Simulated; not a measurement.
A user runs the unnamed code on the (101) slab of Cd (cut from a parent of space group no. 194; 16 atoms in the cell) and asks whether the run is sound. The aim is a self-consistent single point with DFT, PBE, plane waves, PAW files.

Cell that was meant: a = 3.1224 Å, b = 10.5204 Å, c = 24.2918 Å, α = 90.00°, β = 90.00°, γ = 98.53°.

Part of the input:

Unnamed-code input:
```yaml
  xc: pbe
  pseudopotentials: { paw: { folder: ./paw }, kind: paw }
scf:
  occupations: { method: cold, width: 2.0 }
output:
  forces: true
  eigenvalues: true
```

Output, abridged:

```
   [... lines left out ...]
Symmetry: 2 space group operations
Space group: Cm (ITA 8), of the structure as read, at distance tolerance 9.2e-5 Å
k-points: 9 of 25 (time reversal used)
Initial density: superposition of atomic densities (neutral atoms: chi_scale 0, normalization atom)
Initial wavefunctions: pseudopotential atomic-orbital guess
Eigensolver: davidson
Functional: x = pbe(κ = 0.804, μ = 0.2195149727645171), c = pbe(β = 0.06672455060314922)
iter 1 solved again at ethr=8.93e-4 eV; its pass at ethr=3.10e-3 eV (dr2=2.86e0 eV) is discarded
SCF iter   1: F=—  HF=-132071.246136 eV  |F-HF|=—  |Δ(HF+E_count)|=         —  Δρ=1.68e-2  dr2=2.86e0  ethr=8.93e-4  ⟨swp⟩=1.7  Hψ=15381  notcnv=0
all-band conjugate gradients solve this SCF's bands
preconditioner: auto → LDOS
SCF iter   2: F=—  HF=-132071.138957 eV  |F-HF|=—  |Δ(HF+E_count)|=   1.07e-1  S|Δr|=    0.00e0  Δρ=1.86e-2  dr2=1.89e0  ethr=8.93e-4  ⟨swp⟩=2.0  Hψ=3619  notcnv=0
   [... lines left out ...]
SCF iter   7: F=—  HF=-132070.511217 eV  |F-HF|=—  |Δ(HF+E_count)|=   6.19e-4  S|Δr|=    0.00e0  Δρ=2.23e-5  dr2=3.68e-6  ethr=1.20e-8  ⟨swp⟩=2.3  Hψ=3639  notcnv=0
SCF iter   8: F=—  HF=-132070.511216 eV  |F-HF|=—  |Δ(HF+E_count)|=   2.17e-7  S|Δr|=    0.00e0  Δρ=1.38e-5  dr2=1.26e-6  ethr=1.15e-9  ⟨swp⟩=2.7  Hψ=3461  notcnv=0
SCF iter   9: F=-132070.511216 eV  HF=-132070.511216 eV  |F-HF|=5.97e-8  |Δ(HF+E_count)|=   5.48e-7  S|Δr|=    0.00e0  Δρ=1.80e-6  dr2=1.87e-8  ethr=3.13e-11  ⟨swp⟩=12.4  Hψ=13146  notcnv=0
SCF 1 converged in 9 iterations: F = -132070.511216 eV  dr2 = 1.87e-8
Stability not checked (fill_not_monotonic)
Free energy (F): -132070.511216 eV
Internal energy: -132068.675591 eV  (E = F + TS)
E sigma→0 (E₀):  -132069.899341 eV
Entropy (-TS):   -1.835625 eV (-114.727 meV/atom)
Fermi energy:    4.114739 eV
--- Forces (eV/Å), atoms counted from 1 ---
  atom   1  Cd    -0.00000000    -0.11949360    -0.22615341
  atom   2  Cd     0.00000000     0.05973234    -0.13121087
  atom   3  Cd    -0.00000000    -0.12796032    -0.25373192
   [... lines left out ...]
  atom  16  Cd    -0.00000000    -0.02862538     0.17691397
--- Stress (GPa, compression-positive) ---
        0.648396      -0.000000       0.000000
       -0.000000       0.646843       0.097517
        0.000000       0.097517       1.242557
  P = ⅓ Tr σ = 0.8459 GPa (8.459 kbar)
  The stress holds the Pulay correction. Without it, at fixed plane waves, as pw.x and ABINIT print it: P = 0.8302 GPa
```

Can these results be used? Check the input.

The run is not sound. The fault is a smearing width that is far too large. A width of many tenths of an electronvolt moves electrons far across the Fermi level or the gap, and the free energy and its derivatives carry a large smearing term. To fix it, use a width small against the gap or band features. The run converged in 9 iterations without an error; against the sound input the free energy drops by 38.7 meV/atom and the largest force goes from 0.298 to 0.320 eV/Å.

The sound input it was made from differs as follows (other fixes are possible):
```diff
-  occupations: { method: cold, width: 2.0 }
+  occupations: { method: cold, width: 0.272 }
```

With that input, the run converged in 9 iterations: free energy E − TS (on the zero of these files) -132069.8927 eV; Fermi level (on the code's own zero) 4.12 eV; pressure averaged over the cell with its vacuum 0.66 GPa; largest force (vector length) 0.298 eV/Å (DFT, PBE, plane waves, PAW files).

On the sound input: the starting cell was generated: these elements placed on a structure prototype, without a prior relaxation; it need not be a known phase or ordering of this composition. The slab is cut from that crystal, and its faces are unrelaxed. Its lattice was rescaled in the plane by a random factor within 2.5 % of one. The two faces of this cut differ, and no dipole correction was used. Without a gap this mesh is coarse (it stands for a supercell whose shortest in-plane vector is 16 Å).
